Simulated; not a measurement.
Take InAs in the zinc blende structure (space group F-43m, No. 216; a = 6.087 Å) as the base.

The other end (x = 1) is InSb in the zinc blende structure (space group F-43m, No. 216): 34.63 Å³/atom, gap zero.

Method: PBEsol (PAW, no SOC).

It is then changed as follows: Sb replaces 50.0 % of the As, ordered in a cell of 8 atoms (starting symmetry Pmn2_1) and fully relaxed.

Starting cell:

```xyz
8
Lattice="0.0000 -3.1551 -3.1551 -6.3103 0.0000 0.0000 0.0000 6.3103 -6.3103" Properties=species:S:1:pos:R:3 pbc="T T T"
As    -1.5776    -1.5776    -1.5776
Sb    -4.7327     4.7327    -4.7327
Sb    -1.5776     1.5776    -4.7327
As    -4.7327     1.5776    -1.5776
In     0.0000     0.0000     0.0000
In    -3.1551     3.1551    -6.3103
In     0.0000     3.1551    -3.1551
In    -3.1551     0.0000    -3.1551
```

Q: Estimate the effect on the mixing energy and mean first-shell distances.

A: The mixing energy is +0.01 eV/atom (to 0.01 eV only: unlike meshes or grids); the mean first-shell distances amounts to As–In 2.656 Å (end compound 2.636 Å), Sb–In 2.806 Å (end compound 2.823 Å).

Each cell is one ordered arrangement of few atoms, which overstates ordering effects compared with a random alloy. With Sb present, leaving out spin-orbit coupling can change the band edges. Stability against distortions was not tested. The final runs are not spin-polarised. A zero or small gap of In2SbAs, InAs and InSb can be the functional's error rather than a property of the material.
